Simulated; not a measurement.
**Response to strain in PbF2**

Take PbF2 in the fluorite structure (space group Fm-3m, No. 225; a = 6.001 Å) as the base. Axes: x, y, z lie along the cube axes.

Strains are applied to the cell and any free atomic positions relax; under biaxial strain the out-of-plane vector relaxes too.

Method: Kohn–Sham DFT with the PBE functional, run with PAW and 420 eV plane waves, scalar-relativistic without spin-orbit coupling.

Candidates:
(a) biaxial strain −2.50 %, plane normal [111], relaxed out of plane
(b) biaxial strain +0.83 %, plane normal [111], relaxed out of plane
(c) biaxial strain +1.25 %, plane normal [111], relaxed out of plane
(d) biaxial strain −0.83 %, plane normal [111], relaxed out of plane
(e) biaxial strain +1.67 %, plane normal [111], relaxed out of plane

Notes on the quantities. in-plane stress: mean in-plane stress (compression positive).

Task: Order them by in-plane stress, lowest first.

Result: (e) biaxial strain +1.67 %, plane normal [111], relaxed out of plane (-1.4 GPa), (c) biaxial strain +1.25 %, plane normal [111], relaxed out of plane (-1.0 GPa), (b) biaxial strain +0.83 %, plane normal [111], relaxed out of plane (-0.7 GPa), (d) biaxial strain −0.83 %, plane normal [111], relaxed out of plane (+0.7 GPa), (a) biaxial strain −2.50 %, plane normal [111], relaxed out of plane (+2.3 GPa)

Whether these cells are dynamically stable was not tested.
